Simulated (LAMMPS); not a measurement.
MD of SiC (zinc blende) at zero pressure over temperature, 1000 atoms; each row names its start.

Method: classical MD, pair style tersoff, file SiCGe.tersoff (SiCGe.tersoff-Si(D)-C), run in LAMMPS.

```json
[
 {"T (K), start": "100, crystal", "state": "crystal; no diffusion seen in 30 ps", "volume": "10.1137 ± 0.0001 Å³/atom", "enthalpy": "-6.1391 ± 0.0001 eV/atom", "first peak of g(r), C-Si": "1.87 Å, height 27.5", "coordination number of C by Si": "4.00 (counted to 2.50 Å)"},
 {"T (K), start": "200, crystal", "state": "crystal; no diffusion seen in 30 ps", "volume": "10.1679 ± 0.0003 Å³/atom", "enthalpy": "-6.1145 ± 0.0001 eV/atom", "first peak of g(r), C-Si": "1.87 Å, height 21.6", "coordination number of C by Si": "4.00 (counted to 2.54 Å)"},
 {"T (K), start": "300, crystal", "state": "crystal; no diffusion seen in 30 ps", "volume": "10.2261 ± 0.0001 Å³/atom", "enthalpy": "-6.0894 ± 0.0001 eV/atom", "first peak of g(r), C-Si": "1.87 Å, height 18.2", "coordination number of C by Si": "4.00 (counted to 2.54 Å)"},
 {"T (K), start": "1300, crystal", "state": "crystal; no diffusion seen in 30 ps", "volume": "10.6948 ± 0.0008 Å³/atom", "enthalpy": "-5.8286 ± 0.0004 eV/atom", "first peak of g(r), C-Si": "1.90 Å, height 10.3", "coordination number of C by Si": "4.00 (counted to 2.70 Å)"},
 {"T (K), start": "1740, crystal", "state": "crystal; no diffusion seen in 30 ps", "volume": "10.8697 ± 0.0008 Å³/atom", "enthalpy": "-5.7078 ± 0.0006 eV/atom", "first peak of g(r), C-Si": "1.91 Å, height 8.7", "coordination number of C by Si": "4.00 (counted to 2.70 Å)"},
 {"T (K), start": "2180, crystal", "state": "crystal; no diffusion seen in 30 ps", "volume": "11.0263 ± 0.0008 Å³/atom", "enthalpy": "-5.5880 ± 0.0006 eV/atom", "first peak of g(r), C-Si": "1.91 Å, height 7.8", "coordination number of C by Si": "4.00 (counted to 2.86 Å)"},
 {"T (K), start": "2610, crystal", "state": "crystal; no diffusion seen in 30 ps", "volume": "11.169 ± 0.002 Å³/atom", "enthalpy": "-5.468 ± 0.001 eV/atom", "first peak of g(r), C-Si": "1.91 Å, height 7.0", "coordination number of C by Si": "4.00 (counted to 2.90 Å)"},
 {"T (K), start": "3040, crystal", "state": "crystal; no diffusion seen in 30 ps", "volume": "11.301 ± 0.002 Å³/atom", "enthalpy": "-5.344 ± 0.001 eV/atom", "first peak of g(r), C-Si": "1.92 Å, height 6.5", "coordination number of C by Si": "4.00 (counted to 2.82 Å)"},
 {"T (K), start": "3480, crystal", "state": "crystal; no diffusion seen in 30 ps", "volume": "11.431 ± 0.001 Å³/atom", "enthalpy": "-5.210 ± 0.001 eV/atom", "first peak of g(r), C-Si": "1.93 Å, height 6.0", "coordination number of C by Si": "4.00 (counted to 2.86 Å)"},
 {"T (K), start": "1600, melt", "state": "viscous melt or glass; no diffusion seen in 60 ps", "volume": "13.78 ± 0.01 Å³/atom", "enthalpy": "-5.209 ± 0.004 eV/atom", "first peak of g(r), C-Si": "1.86 Å, height 4.4", "coordination number of C by Si": "1.78 (counted to 2.34 Å)"},
 {"T (K), start": "2030, melt", "state": "viscous melt or glass; no diffusion seen in 60 ps", "volume": "13.96 ± 0.02 Å³/atom", "enthalpy": "-5.086 ± 0.005 eV/atom", "first peak of g(r), C-Si": "1.85 Å, height 4.3", "coordination number of C by Si": "1.83 (counted to 2.38 Å)"},
 {"T (K), start": "2320, melt", "state": "slow or partial motion within 60 ps, no clear phase", "volume": "14.21 ± 0.01 Å³/atom", "enthalpy": "-5.027 ± 0.003 eV/atom", "first peak of g(r), C-Si": "1.86 Å, height 4.1", "coordination number of C by Si": "1.80 (counted to 2.38 Å)"},
 {"T (K), start": "2610, melt", "state": "slow or partial motion within 60 ps, no clear phase", "volume": "14.19 ± 0.05 Å³/atom", "enthalpy": "-4.944 ± 0.006 eV/atom", "first peak of g(r), C-Si": "1.85 Å, height 3.8", "coordination number of C by Si": "1.72 (counted to 2.38 Å)"},
 {"T (K), start": "2900, melt", "state": "slow or partial motion within 60 ps, no clear phase", "volume": "14.43 ± 0.02 Å³/atom", "enthalpy": "-4.841 ± 0.005 eV/atom", "first peak of g(r), C-Si": "1.85 Å, height 3.8", "coordination number of C by Si": "1.78 (counted to 2.38 Å)"},
 {"T (K), start": "3190, melt", "state": "liquid", "volume": "14.42 ± 0.02 Å³/atom", "enthalpy": "-4.735 ± 0.004 eV/atom", "first peak of g(r), C-Si": "1.86 Å, height 3.2", "coordination number of C by Si": "1.69 (counted to 2.38 Å)"},
 {"T (K), start": "3620, melt", "state": "liquid", "volume": "14.70 ± 0.03 Å³/atom", "enthalpy": "-4.566 ± 0.005 eV/atom", "first peak of g(r), C-Si": "1.86 Å, height 3.1", "coordination number of C by Si": "1.65 (counted to 2.38 Å)"},
 {"T (K), start": "4060, melt", "state": "liquid", "volume": "15.09 ± 0.05 Å³/atom", "enthalpy": "-4.393 ± 0.003 eV/atom", "first peak of g(r), C-Si": "1.87 Å, height 2.9", "coordination number of C by Si": "1.58 (counted to 2.38 Å)"},
 {"T (K), start": "4640, melt", "state": "liquid", "volume": "15.37 ± 0.05 Å³/atom", "enthalpy": "-4.152 ± 0.007 eV/atom", "first peak of g(r), C-Si": "1.86 Å, height 2.6", "coordination number of C by Si": "1.60 (counted to 2.38 Å)"}
]
```

Caution (rows 100, crystal; 200, crystal; 300, crystal): nuclei are classical, which matters for such light atoms.

Caution (rows 1300, crystal; 1740, crystal; 2180, crystal; 2610, crystal; 3040, crystal; 3480, crystal; 3190, melt; 3620, melt; 4060, melt; 4640, melt): a run this short can hold a crystal over, or a liquid under, the potential's own melting point, which these runs don't give.

Caution (rows 1600, melt; 2030, melt; 2320, melt; 2610, melt; 3620, melt): enthalpy drifts during the constant-pressure average: a transition or slow ageing; fluctuation values are void.

Caution (rows 1600, melt; 2030, melt; 2320, melt; 2610, melt; 2900, melt; 3190, melt; 3620, melt; 4060, melt; 4640, melt): at ambient pressure real SiC sublimes or decomposes before or as it melts, so this liquid is the model's.

From the crystal rows between 100 and 300 K, estimate the mean linear expansion coefficient and the heat capacity. The slope of ln V over three gives 18 × 10^-6 /K, and dH/dT = 2.9 kB/atom. Nuclei are classical here, so the heat capacity stays near 3 kB/atom, where a real crystal's falls off below its Debye temperature.

Fit an Arrhenius law to the diffusion of C in the liquid. ln D against 1/T from 3190 to 4640 K gives an activation energy of 2.34 eV and D0 = 0.012 cm²/s.

Fit an Arrhenius law to the diffusion of Si in the liquid. ln D against 1/T from 3190 to 4640 K gives an activation energy of 2.22 eV and D0 = 0.017 cm²/s.

States go by the mean squared displacement: a species diffuses where it passes 1.5 Å², still rises and gives D over 1e-6 cm²/s; a crystal has left its structure where atoms lie 0.35 Å off their sites on average or a cubic box changes its shape by 3 %, or the axial ratios of another lie 8 % off the starting cell's, which the potential's own relaxation can also do.

Errors shown are sampling errors alone.
